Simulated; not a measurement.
Subject: the energy of the reaction as written. Reaction: 2 S (Fddd) + W (bcc) → cell A. The sign is products less reactants.

Cell A: a layer of WS2 (P6₃/mmc), 3 atoms, hexagonal cell of 3.15 Å (8.6 Å²), symmetry P-6m2 within 0.02 Å, 3.2 Å thick under 16 Å of vacuum, in-plane vectors held at the crystal's; planes from bottom to top: S | W | S; all atoms within 0.5 Å of the crystal's sites, in a cell too small to show a reconstruction; spin state with PBE: run without spin, k-point mesh 11×11×1.
```yaml
crystal:
  lattice:
    - [3.15412, 0.00000, 0.00000]
    - [-1.57706, 2.73154, 0.00000]
    - [0.00000, 0.00000, 18.91919]
  atoms:
    - { symbol: S, position: [0.33333, 0.66667, 0.41659] }
    - { symbol: W, position: [0.66667, 0.33333, 0.50000] }
    - { symbol: S, position: [0.33333, 0.66667, 0.58341] }
```

Reference: S (Fddd), 32 atoms in the cell, k-point mesh 4×4×4 on the run's own vectors. Conventional cell: a = 10.3211 Å, b = 12.6924 Å, c = 24.3750 Å, α = β = γ = 90.00°.

Reference: W (bcc, Im-3m), 1 atom in the cell; spin state with PBE: run without spin, k-point mesh 26×26×26 on the run's own vectors. Conventional cell: a = 3.159 Å, b = 3.159 Å, c = 3.159 Å, α = 90.00°, β = 90.00°, γ = 90.00°.

Computed with an electronic-structure code (plane waves, PAW), the program's default PAW set, cutoff 500 eV. The structures are at rest with PBE+D3(BJ), within the held lattices; other levels are single points on them. Neutral cells; Fermi-Dirac smearing of at most 0.10 eV in the solids, energies taken to zero width. The lattices are those relaxed with PBE+D3(BJ), so at other levels the solids can be strained, which adds to the spread. Larger cells are relaxed from a start prepared with the learned potential CHGNet, on a coarser mesh till forces fall under 0.03 eV/Å, which some starts already meet. A dispersion term (D3(BJ), or D4 for r2SCAN) was computed beside these levels and is taken off wherever the name lacks it. No zero-point or thermal terms. No structure search was made; lower ones may exist. Spin-orbit coupling is left out. The d electrons get no Hubbard U.

Question: Give the value at the level r2SCAN+D4.

Answer: -2.58 eV, for 2 S (Fddd) + W (bcc) → cell A.

Question: What do the other levels give, and how wide is the spread?

Answer: 
| Level | value (eV) | less r2SCAN+D4 |
|---|---|---|
| r2SCAN | -2.69 | -0.11 |

The levels shown span 0.11 eV, from r2SCAN (-2.69) to r2SCAN+D4 (-2.58).

The program is a first-principles code.
